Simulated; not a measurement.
Take PbS in the rock salt structure (space group Fm-3m, No. 225) as the base.

```xyz
2
Lattice="0.0000 2.9513 2.9513 2.9513 0.0000 2.9513 2.9513 2.9513 0.0000" Properties=species:S:1:pos:R:3 pbc="T T T"
Pb     0.0000     0.0000     0.0000
S      2.9513     2.9513     2.9513
```

Cartesian axes are those of the cell as printed.

All numbers come from Kohn–Sham DFT with the PBEsol functional, run with PAW and 420 eV plane waves, without spin-orbit coupling.

For the base:

* **Shortest interatomic distance**: 2.951 Å
* **Valley order**: L along ⟨111⟩ 0.19 eV; a point along ⟨110⟩, about 0.7 Å⁻¹ from Γ 1.14 eV

Perturbation: biaxial strain −1.50 %, plane normal [001], relaxed out of plane (Cartesian); in-plane vectors clamped, the third vector and the atoms free.

Problem. How does this affect the out-of-plane strain?

Solution. The out-of-plane strain comes out as +0.32 %.

Problem. Estimate the effect on the in-plane stress.

Solution. The mean in-plane stress (compression positive) is +2.6 GPa.

Problem. What does the calculation give for the valley order after the change?

Solution. The valley order (the lowest conduction-band minima on the path, energy above the VBM, named in the base's zone) becomes L along [1-1-1] 0.07 eV (all four L valleys stay equivalent under this strain); a point along [1-10], about 0.7 Å⁻¹ from Γ 1.05 eV (base: L along ⟨111⟩ 0.19 eV; a point along ⟨110⟩, about 0.7 Å⁻¹ from Γ 1.14 eV).

Spin-orbit coupling, missing from the scalar runs, can matter with Pb. The levels and masses belong to the bands next to the band gap. Whether these cells are dynamically stable was not tested.
